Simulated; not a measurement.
The reference is LiNbO3 (space group R3c, No. 161).

```
CELL_PARAMETERS angstrom
      2.56733     1.48225     4.60804
     -2.56733     1.48225     4.60804
      0.00000    -2.96450     4.60804
ATOMIC_POSITIONS crystal
  Li 0.28078 0.28078 0.28078
  Li 0.78078 0.78078 0.78078
  Nb 0.99839 0.99839 0.99839
  Nb 0.49839 0.49839 0.49839
  O  0.10932 0.35998 0.71863
  O  0.71863 0.10932 0.35998
  O  0.35998 0.71863 0.10932
  O  0.21863 0.85998 0.60932
  O  0.85998 0.60932 0.21863
  O  0.60932 0.21863 0.85998
```

Cartesian axes are those of the cell as printed.

All numbers come from PBEsol, without spin-orbit coupling.

Modification: uniaxial strain ε_xx = +2.25 %, all other strain components held at zero; the atoms relax in the strained cell.

### Question
Predict the new largest internal atomic displacement.

### Answer
The largest internal atomic displacement comes out as 0.039 Å.

### Question
How does this affect the stress?

### Answer
The stress (xx, yy, zz, yz, xz, xy; compression positive) comes out as (-4.14, -1.20, -1.37, -0.21, 0.00, 0.00) GPa.

No phonon test of stability was made.
